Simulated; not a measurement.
Consider a (110) superlattice of 7 layers of MgS and 7 of CuBr (both in the zinc blende type), in-plane lattice that of MgS; the cell holds Mg7S7Cu7Br7 (MgS held in this type, which need not be the stable form). Offsets are the edge of CuBr less that of MgS.

Method: PBE (plane waves to 420 eV, PAW). Scalar-relativistic, without spin–orbit coupling; PBE gaps are too small against experiment. Its k-point mesh 6×4×1, Fermi–Dirac width 0.01 eV.

**Question.** Predict its period, gap and band alignment.

**Answer.** period: 28.33 Å
in-plane lattice vector: 4.029 Å
strain of bulk CuBr held on this lattice, in plane and along the normal: -0.43 %, then +0.47 %
PBE gap of the superlattice over the mesh and listed points off it: 0.81 eV
valence offset, CuBr less MgS (PBE): +2.04 eV
